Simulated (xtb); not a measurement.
xtb 6.7.1, GFN2-xTB: Nb(NH2)(NMe2)4 (C[N](C)[Nb]([NH2])([N](C)C)([N](C)C)[N](C)C), 40 atoms. The geometry is a generated start, not checked to be a minimum at this level.

```yaml
method: GFN2-xTB
"--acc": 1 (default)
"--etemp (K)": 300 (default)
detailed input (--input): "none: ANC optimiser, Lindh (1995) Hessian, microcycle=20, maxdispl=1.0, hlow=0.01 (default)"
basis_functions: 88
valence_electrons: 88
```

Charge 0 and multiplicity 1 are set for this test and not shown to be the ground state.

The structure is relaxed from this start with --opt LEVEL for the levels crude, sloppy, loose, lax, normal, tight, vtight, extreme, once each. Up to the end of the extreme run atoms move by at most 1.0 Å along an axis.

Problem. Choose the cheapest level whose final energy lies within 1 meV of that of extreme.

Solution. tight: 68 cycles against 122, ending 0.55 meV above.

| level | cycles | energy above the extreme run (meV) | gradient norm (eV/Å) |
|---|---|---|---|
| crude | 1 | 34 | 0.10 |
| sloppy | 1 | 34 | 0.10 |
| loose | 1 | 34 | 0.10 |
| lax | 1 | 34 | 0.10 |
| normal | 32 | 3.6 | 0.022 |
| tight | 68 | 0.55 | 0.0036 |
| vtight | 68 | 0.55 | 0.0036 |
| extreme | 122 | — | 0.0020 |
